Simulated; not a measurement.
A bare Pt wire cut from fcc Pt along [100], 25 atoms a period, relaxed period 2.684 Å, atoms relaxed at each strain. In relaxing, the thin wire shortened strongly along its axis and widened, and so left the fcc structure for a body-centred tetragonal one. The stiffness below is that of this collapsed wire, not of fcc Pt along [100].

| strain | energy (meV a period) | axial force (nN) |
|---|---|---|
| -0.015 | +125.3 | -10.38 |
| +0.015 | +105.5 | +7.99 |

Calculation: PBE (plane waves to 420 eV, PAW). Mesh 1×1×16. No spin polarisation, so a magnetic state wasn't tested. Isolated but for its images, in a cell 19 Å wide. An idealised model. Only distortions within the start's symmetry and period were free. Values not marked SOC lack spin–orbit coupling. Buckling under compression is shut out by symmetry and the short period. Energies are free energies at a Fermi–Dirac width of 0.05 eV, from the unstrained cell.

Largest distance between nuclei across the axis 13.1 Å.

Question: Work out the axial stiffness dF/dε in two ways, and what it means for a modulus.

Answer: From the forces: (+7.99 − (-10.38))/0.030 = 612 nN. From the energies: (E₊ + E₋)/(ε² c) = 0.2308 eV/(0.015² × 2.684 Å) = 382.2 eV/Å = 612 nN. The two agree to within 1 %. A modulus needs an area, which is a convention at this size: a disc as wide as the nuclei (13.1 Å) gives 454 GPa, one 2.5 Å wider 320 GPa.
